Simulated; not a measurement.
Step by step: formation energy of the neutral V_Si in Si (diamond, Fd-3m)

Subject: the formation energy of the neutral V_Si in Si (diamond, Fd-3m). Reaction: 215 Si (diamond) → cell A.

A: a supercell of 216 sites of Si (diamond, Fd-3m) with one empty Si site amid 4 Si; spin state with PBE: net moment 2.0 μB a cell. This is a triplet, whereas the known ground state of the neutral vacancy is spin-paired, with a Jahn–Teller distortion that draws its four neighbours together in pairs.

Method: PAW, neutral cells at 0 K with nuclei at rest, on structures from PBE. The program runs with its PAW set soft_1. Larger cells are relaxed from a start prepared with the learned potential CHGNet till forces fall under 0.03 eV/Å, which some starts already meet. A dispersion term (D3(BJ), or D4 for r2SCAN) was computed beside these levels and is taken off wherever the name lacks it. Space groups of crystals are read within 0.01 Å. Spin states are those reached from the starting moments, not proven ground states. Both supercells were run at the Γ point alone; this mesh and the cell size may move the defect energy by 0.1 eV or more.

Total energies of the cells in eV, at zero smearing width. They compare only within one column; the weights balance every element.

| cell | atoms | weight | PBE |
|---|---|---|---|
| A: Si:V_Si | 215 | +1 | -136692.84140 |
| Si (diamond) | 216 | −215/216 | -137332.20760 |

PBE: (-136692.84140) − 215/216 × (-137332.20760) = 3.569 eV.

What follows from the PBE value: With the reservoirs of the reaction as written, and without entropy terms or charged states, the share of sites that hold the defect in this triplet state in equilibrium is exp(−3.57 eV/k_BT) = 1.0×10^-18 at 1000 K.
